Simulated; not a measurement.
**GaN (wurtzite type) under epitaxial strain on (11-20)**

In-plane vectors held, the normal and the atoms relaxed at PBE; strains carry about 0.1 % of mesh error. Materials are held in the type named, stable or not.

Methods: PBE (plane waves to 420 eV, PAW); r2SCAN (plane waves to 500 eV, PAW); PBE with spin-orbit coupling (plane waves to 420 eV, PAW); HSE06 (plane waves to 420 eV, PAW); HSE06 with spin-orbit coupling (plane waves to 420 eV, PAW). Geometries and values that name no level are of the first. Values not marked SOC have no spin–orbit coupling; PBE gaps are too small against experiment. HSE06 ran on meshes of its own (4×4×6, 3×4×5, 3×3×5); its edges and gaps are taken over the mesh and over extra points off it, mostly where PBE has its edges.

| in-plane lattice of | strain a1 (%) | strain a2 (%) | strain along the normal (%) | PBE gap (eV) | HSE06 gap (eV) | HSE06+SOC gap (eV) |
|---|---|---|---|---|---|---|
| SiC | -3.92 | -3.23 | +2.63 | 1.90 | 3.17 | 3.17 |
| AlN | -2.73 | -4.30 | +2.47 | 1.92 | 3.20 | 3.20 |
| ZnO | +1.91 | +0.96 | [?] | [?] | 2.69 | 2.69 |
| InN | +11.25 | +10.40 | -3.51 | 0.00 | – | – |

Q: What belongs in the gaps?

A: 
- ZnO, strain along the normal (%): -0.83
- ZnO, PBE gap (eV): 1.48
